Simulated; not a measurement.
# Point defect V_S+V_S in monolayer 1H MoS2

The numbers are results of PBE, PAW (plane waves to 420 eV), not measurements. Cell and caveats: 48-site cell; 3×3×1 Γ-centred k-points; start: the S site; S 3.18 Å away; energies good to tenths of an eV; relaxed from one start, so a lower configuration may exist.

Neighbours after relaxation, in Å: of the emptied site: Mo 2.43, Mo 2.43, Mo 2.48; of the emptied site: Mo 2.43, Mo 2.43, Mo 2.48.

Formation energies E_f are those of the neutral cell. Chemical conditions: Mo-rich (Δμ(S) = -1.35 eV; only phases computed here count, gases as isolated molecules at 0 K); S-rich (Δμ(S) = 0.00 eV; only phases computed here count, gases as isolated molecules at 0 K). Reference phases: S: S8 molecule in a box.

The name describes the start; the neighbours show where the atoms ended.

```
charge         moment (μB)  point group  largest move off a lattice site (Å)  E_f, Mo-rich (eV)  E_f, S-rich (eV)
------  ------------------  -----------  -----------------------------------  -----------------  ----------------
0       not spin-polarised           Cs                                 0.27               2.68              5.38
```

Point groups are those of the whole cell at tolerances of 0.03 and 0.1 Å ("near" where only the looser one holds); none is given for unsettled states.

All states together cost about 40 core-minutes (a rough figure).
